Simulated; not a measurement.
**PbTiO3/NaNbO3 cubic perovskite (001) superlattice Na3Nb4Pb5Ti4O24 on PbTiO3, with like interfaces (PbTiO3 and NaNbO3 held in this type, which need not be the stable form; untilted and non-polar, as the cell's symmetry holds it, where a distortion can lie lower)**

A (001) superlattice of 4 unit cells of PbTiO3 and 4 of NaNbO3 (both in the cubic perovskite type), in-plane lattice that of PbTiO3; the first cation plane of NaNbO3 is replaced by that of PbTiO3, so both interfaces are alike; the cell holds Pb5O24Ti4Nb4Na3 (PbTiO3 and NaNbO3 held in this type, which need not be the stable form; untilted and non-polar, as the cell's symmetry holds it, where a distortion can lie lower).

Computed with PBE (plane waves to 420 eV, PAW). Spin–orbit coupling is left out; the runs are not spin-polarised; with elements this heavy it can move edges by tenths of an eV. Its k-point mesh 9×9×1, Fermi–Dirac width 0.05 eV.

- period: 32.02 Å
- in-plane lattice vector: 3.967 Å
- PBE gap of the superlattice by band count: none; the cell is metallic by its make-up, since four NbO2 planes to three NaO planes leave one electron over (341 in all, an odd count), which goes into the conduction bands. This says nothing of the gaps of PbTiO3 and NaNbO3 themselves
- band offsets: not given, since the middle of a layer isn't like its bulk (the averaged potential bends, or planes rumple or pair)

```yaml
crystal:
  lattice:
    - [3.96653, 0.00000, 0.00000]
    - [0.00000, 3.96653, 0.00000]
    - [0.00000, 0.00000, 32.02486]
  atoms:
    - { symbol: Pb, position: [0.00000, 0.00000, 0.00345] }
    - { symbol: O, position: [0.50000, 0.50000, 0.99949] }
    - { symbol: Ti, position: [0.50000, 0.50000, 0.06221] }
    - { symbol: O, position: [0.50000, 0.00000, 0.06121] }
    - { symbol: O, position: [0.00000, 0.50000, 0.06121] }
    - { symbol: Pb, position: [0.00000, 0.00000, 0.12565] }
    - { symbol: O, position: [0.50000, 0.50000, 0.12376] }
    - { symbol: Ti, position: [0.50000, 0.50000, 0.18624] }
    - { symbol: O, position: [0.50000, 0.00000, 0.18584] }
    - { symbol: O, position: [0.00000, 0.50000, 0.18584] }
    - { symbol: Pb, position: [0.00000, 0.00000, 0.24814] }
    - { symbol: O, position: [0.50000, 0.50000, 0.24814] }
    - { symbol: Ti, position: [0.50000, 0.50000, 0.31004] }
    - { symbol: O, position: [0.50000, 0.00000, 0.31044] }
    - { symbol: O, position: [0.00000, 0.50000, 0.31044] }
    - { symbol: Pb, position: [0.00000, 0.00000, 0.37063] }
    - { symbol: O, position: [0.50000, 0.50000, 0.37252] }
    - { symbol: Ti, position: [0.50000, 0.50000, 0.43407] }
    - { symbol: O, position: [0.50000, 0.00000, 0.43507] }
    - { symbol: O, position: [0.00000, 0.50000, 0.43507] }
    - { symbol: Pb, position: [0.00000, 0.00000, 0.49283] }
    - { symbol: O, position: [0.50000, 0.50000, 0.49679] }
    - { symbol: Nb, position: [0.50000, 0.50000, 0.56226] }
    - { symbol: O, position: [0.50000, 0.00000, 0.55987] }
    - { symbol: O, position: [0.00000, 0.50000, 0.55987] }
    - { symbol: Na, position: [0.00000, 0.00000, 0.62693] }
    - { symbol: O, position: [0.50000, 0.50000, 0.62253] }
    - { symbol: Nb, position: [0.50000, 0.50000, 0.68637] }
    - { symbol: O, position: [0.50000, 0.00000, 0.68526] }
    - { symbol: O, position: [0.00000, 0.50000, 0.68526] }
    - { symbol: Na, position: [0.00000, 0.00000, 0.74814] }
    - { symbol: O, position: [0.50000, 0.50000, 0.74814] }
    - { symbol: Nb, position: [0.50000, 0.50000, 0.80991] }
    - { symbol: O, position: [0.50000, 0.00000, 0.81102] }
    - { symbol: O, position: [0.00000, 0.50000, 0.81102] }
    - { symbol: Na, position: [0.00000, 0.00000, 0.86935] }
    - { symbol: O, position: [0.50000, 0.50000, 0.87375] }
    - { symbol: Nb, position: [0.50000, 0.50000, 0.93403] }
    - { symbol: O, position: [0.50000, 0.00000, 0.93641] }
    - { symbol: O, position: [0.00000, 0.50000, 0.93641] }
```
